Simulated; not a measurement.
Results of PBE-D4 (PAW) for rutile FeF₂.

Run with plane-wave cutoff 520 eV, 12×12×16 k mesh (along the axes of the cell as run), Fermi–Dirac smearing 0.05 eV, spin-polarised with parallel moments, scalar-relativistic PAW data made under PBE.

Results at a series of volumes:

| V (Å³/atom) | E − E_lowest (meV/atom) | P (GPa) |
|---|---|---|
| 11.859 | 6.62 | 4.45 |
| 12.106 | 1.59 | 2.10 |
| 12.353 | 0.00 | 0.00 |
| 12.600 | 1.49 | -1.90 |
| 12.847 | 5.75 | -3.60 |

Task: What bulk modulus B0 and pressure derivative B′ does a third-order Birch–Murnaghan fit give?

Result: V0 = 12.353 Å³/atom, B0 = 99.9 GPa, B′ = 4.4 (fit to the energies at full precision).

Shape and atoms are relaxed at each volume.

Note: the magnetic order was assumed, not searched for or taken from measurement; the relaxation could not lower the start's symmetry, so the cell can be a saddle point above a distorted one; without U or exact exchange, gaps and moments of open d shells tend to come out too small; the bulk modulus comes from volumes at which shape and atoms were relaxed.

The result took very roughly 50 core-minutes.

The program is an electronic-structure code.
